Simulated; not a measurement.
Output of an unnamed-code run (abridged):

```
WARN the atoms were moved onto the symmetric positions of the space group found under crystal.symmetry.tolerance 1.0e-5 (fractional …
WARN dft: RAYON_NUM_THREADS=1 ignored (pool sized by the plan → 1); use --threads N
Pseudopotentials: kind: paw
Pseudopotential: Hf, paw, valence charge 26
Pseudopotential: B, paw, valence charge 3
Crystal: 9 atoms, lattice volume = 233.854 Å³
Basis set: ecut = 420 eV, 4563 PW (Γ), exchange–correlation on 48×48×288 points (8 copies of the dense FFT grid, shifted against one another)
Bands: 58, of which v1, the nominal top of the filled ones, is band 48 counted from 1 (47 counted from 0)
Symmetry: 8 space group operations
Space group: Pmmm (ITA 47), of the structure as read, at distance tolerance 6.2e-5 Å
k-points: 30 of 90
Initial density: superposition of atomic densities (neutral atoms: chi_scale 0, normalization atom), corrected by the library's trained network
Initial wavefunctions: pseudopotential atomic-orbital guess
Eigensolver: davidson
Functional: x = pbe(κ = 0.804, μ = 0.2195149727645171), c = pbe(β = 0.06672455060314922)
SCF iter   1: F=—  HF=-48102.532388 eV  |F-HF|=—  |Δ(HF+E_count)|=         —  Δρ=4.52e-3  dr2=3.48e-1  ethr=1.77e-3  ⟨swp⟩=8.2  Hψ=7708  notcnv=0  defer=16
all-band conjugate gradients solve this SCF's bands
preconditioner: auto → LDOS
SCF iter   2: F=—  HF=-48102.504165 eV  |F-HF|=—  |Δ(HF+E_count)|=   2.82e-2  Δρ=1.72e-3  dr2=1.25e-2  ethr=3.62e-4  ⟨swp⟩=2.0  Hψ=2422  notcnv=0  defer=87
SCF iter   3: F=—  HF=-48102.505148 eV  |F-HF|=—  |Δ(HF+E_count)|=   9.83e-4  Δρ=6.83e-4  dr2=1.29e-3  ethr=1.30e-5  ⟨swp⟩=2.7  Hψ=3148  notcnv=0  defer=87
SCF iter   4: F=—  HF=-48102.504784 eV  |F-HF|=—  |Δ(HF+E_count)|=   3.64e-4  Δρ=2.61e-4  dr2=2.78e-4  ethr=1.35e-6  ⟨swp⟩=2.8  Hψ=3762  notcnv=0  defer=87
SCF iter   5: F=—  HF=-48102.504637 eV  |F-HF|=—  |Δ(HF+E_count)|=   1.48e-4  Δρ=7.37e-5  dr2=2.59e-5  ethr=2.90e-7  ⟨swp⟩=2.4  Hψ=3285  notcnv=0  defer=87
SCF iter   6: F=—  HF=-48102.504818 eV  |F-HF|=—  |Δ(HF+E_count)|=   1.81e-4  Δρ=2.17e-5  dr2=1.39e-6  ethr=2.70e-8  ⟨swp⟩=2.1  Hψ=2821  notcnv=0  defer=87
SCF iter   7: F=—  HF=-48102.504819 eV  |F-HF|=—  |Δ(HF+E_count)|=   8.59e-7  Δρ=7.40e-6  dr2=1.61e-7  ethr=1.45e-9  ⟨swp⟩=2.7  Hψ=3348  notcnv=0  defer=87
SCF iter   8: F=-48102.504819 eV  HF=-48102.504819 eV  |F-HF|=1.73e-8  |Δ(HF+E_count)|=   1.04e-7  Δρ=2.81e-6  dr2=2.47e-8  ethr=1.04e-10  ⟨swp⟩=14.6  Hψ=9269  notcnv=0
SCF 1 converged in 8 iterations: F = -48102.504819 eV  dr2 = 2.47e-8
SCF converged after 8 iterations
Free energy (F): -48102.504819 eV
Harris-Foulkes:  -48102.504819 eV  (|F-HF|=1.73e-8)
Internal energy: -48102.486486 eV  (E = F + TS)
E sigma→0 (E₀):  -48102.495652 eV
Entropy (-TS):   -0.018333 eV (-2.037 meV/atom)
Fermi energy:    4.438374 eV
--- Per-component energies (eV) ---
  E_band       = -1119.219439
  E_kinetic    = 1553.205674
  E_local      = -121572.810128  (includes V_loc(G=0)·N_el)
  E_nonlocal   = -3663.287018
  E_hartree    = 59667.950649
  E_xc         = -1090.911866
  E_vxc        = -1025.274916  (∫ρ·V_xc dr)
  E_paw        = -21254.163328  (= ΣΔE_a)
  E_vpaw       = 4253.043239  (= ΣTr[D̂ρ^β])
  E_aug_tail   = -0.000021  (compensation charges beyond the density's cutoff)
  E_ewald      = 38257.529553
  E_smearing   = -0.018333  (= −TS)
  E_closure    = 0.000000  (closes the sum)
  Σ components = -48102.504819   (vs F -48102.504819, Δ=0.00e0)
--- Forces (eV/Å), atoms counted from 1 ---
  atom   1  Hf     0.00000000     0.00000000    -1.78490967
  atom   2  B      0.00000000     0.00000000     1.55834632
  atom   3  B      0.00000000     0.00000000    -0.13611436
  atom   4  Hf     0.00000000     0.00000000     0.00000000
  atom   5  B      0.00000000     0.00000000     0.00070687
  atom   6  B      0.00000000     0.00000000    -0.00070687
  atom   7  Hf     0.00000000     0.00000000     1.78490967
  atom   8  B      0.00000000     0.00000000     0.13611436
  atom   9  B      0.00000000     0.00000000    -1.55834632
  max |Σ_I F_I| component: 0.00e0 eV/Å
--- Stress (GPa, compression-positive) ---
       -3.747777       0.000000       0.000000
        0.000000      -4.404879       0.000000
        0.000000       0.000000      -0.756440
  P = ⅓ Tr σ = -2.9697 GPa (-29.697 kbar)
  The stress holds the Pulay correction. Without it, at fixed plane waves, as pw.x and ABINIT print it: P = -3.0372 GPa
--- Band table (eV; the first three rows and the last of 30) ---
  k-point 0: bands = ["-57.1820", "-57.1663", "-57.1486", "-26.2244", "-25.9841", "-25.9663", "-25.8418", "-25.8269", "-25.7027", "-25.7014", "-25.6143", "-25.5716", "-8.4841", "-7.2926", "-7.1651", "-7.1619", "-7.1554", "-7.1451", "-7.1430", [...]
  k-point 1: bands = ["-57.1812", "-57.1656", "-57.1479", "-26.2202", "-26.0148", "-25.9628", "-25.8686", "-25.8530", "-25.7003", "-25.6984", "-25.6118", "-25.5692", "-8.3107", "-7.2575", "-7.1647", "-7.1605", "-7.1583", "-7.1473", "-7.1437", [...]
  k-point 2: bands = ["-57.1793", "-57.1638", "-57.1460", "-26.2096", "-26.0899", "-25.9554", "-25.9357", "-25.9180", "-25.6944", "-25.6908", "-25.6052", "-25.5633", "-7.8316", "-7.2051", "-7.1644", "-7.1634", "-7.1571", "-7.1552", "-7.1498", [...]
  k-point 29: bands = ["-57.1375", "-57.1375", "-57.1347", "-26.2167", "-26.1722", "-26.1223", "-26.0773", "-25.9783", "-25.9783", "-25.8851", "-25.7971", "-25.7806", "-7.1791", "-7.1752", "-7.1574", "-7.1557", "-7.1505", "-7.1472", "-7.1467", [...]
```

The structure:

```
CELL_PARAMETERS angstrom
      3.14942     0.00000     0.00000
      0.00000     3.49044     0.00000
      0.00000     0.00000    21.27328
ATOMIC_POSITIONS crystal
  Hf 0.25000 0.00000 0.37179
  B  0.75000 0.50000 0.32905
  B  0.75000 0.50000 0.41452
  Hf 0.75000 0.00000 0.50000
  B  0.25000 0.50000 0.45726
  B  0.25000 0.50000 0.54274
  Hf 0.25000 0.00000 0.62821
  B  0.75000 0.50000 0.58548
  B  0.75000 0.50000 0.67095
```

Task: Write an input that gives this output.

Result: Other spellings and defaults could give the same log, and not every line can be read from it. The input that was run (DFT, PBE, plane waves, default PAW files):

Unnamed-code input:
```yaml
# HfB2
crystal:
  lattice:
    - [3.149420, 0.000000, 0.000000]
    - [0.000000, 3.490440, 0.000000]
    - [0.000000, 0.000000, 21.273281]
  atoms:
    - { symbol: Hf, position: [0.250000, 0.000000, 0.371790] }
    - { symbol: B, position: [0.750000, 0.500000, 0.329051] }
    - { symbol: B, position: [0.750000, 0.500000, 0.414524] }
    - { symbol: Hf, position: [0.750000, 0.000000, 0.500003] }
    - { symbol: B, position: [0.250000, 0.500000, 0.457264] }
    - { symbol: B, position: [0.250000, 0.500000, 0.542736] }
    - { symbol: Hf, position: [0.250000, 0.000000, 0.628210] }
    - { symbol: B, position: [0.750000, 0.500000, 0.585476] }
    - { symbol: B, position: [0.750000, 0.500000, 0.670949] }
basis:
  ecutwfc: 420.0
kpoints:
  mp_grid: { grid: [10, 9, 1] }
hamiltonian:
  xc: pbe
  pseudopotentials: { kind: paw }
scf:
  occupations: { method: gaussian, width: 0.1 }
output:
  forces: true
  eigenvalues: true
  stress: true
```

The starting cell has typed, rounded lattice constants, without a prior relaxation at this level. The slab is cut from that crystal, and its faces are unrelaxed. Its lattice was rescaled by up to half a per cent. Spin-orbit coupling is off. Spin polarisation is off, though cut faces can carry moments; the slab shows no gap. Forces in this geometry exceed 1 eV/Å.

The unnamed code is a first-principles code.
